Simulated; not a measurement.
The slab is beta-cristobalite SiO2(111) with single silanols, 2x2 cell, lowest Si atoms H-capped and held; cell 10.3 x 10.3 Å at 60°; in-plane lattice constant set by hand; about 7 Å thick over the host's atoms, 24 atoms held. Level of theory: PBE-D3(BJ) (plane waves to 420 eV, PAW). k mesh 1 x 1 x 1. The slab states were run without spin polarisation. Slab thickness, cell and mesh are as stated and are not converged limits. All energies are electronic energies at 0 K, without vibrations. Each state was relaxed from one prepared geometry.

One H2O a cell is brought to the surface left by an earlier step (ZrCl4 exchanges a ligand with a surface O-H group and HCl forms), after HCl has left. Relaxed result near the molecule:

| atom | x (Å) | y (Å) | z (Å) |
|---|---|---|---|
| H(49) | 10.047 | 0.345 | 9.828 |
| O(50) | 7.654 | 4.137 | 9.149 |
| H(53) | 12.134 | 3.789 | 9.709 |
| H(55) | 5.136 | 0.324 | 9.860 |
| Zr(a0) | 7.955 | 3.657 | 10.955 |
| Cl(a1) | 10.168 | 2.678 | 10.672 |
| Cl(a3) | 7.601 | 5.778 | 11.976 |
| Cl(a4) | 6.248 | 2.072 | 11.362 |
| O(b0) | 8.705 | 3.276 | 13.236 |
| H(b1) | 8.695 | 4.137 | 13.692 |
| H(b2) | 9.625 | 2.958 | 13.246 |

Q: What is the adsorption energy against the free H2O and the slab before, and how much of it is dispersion?

A: -0.64 eV (negative: bound); the D3 term gives -0.11 eV of it. Bonds to the surface: Zr(a0)-O(b0) 2.43 Å.

The cristobalite slab is an idealised model of a hydroxylated silica surface, not a relaxed bulk phase.
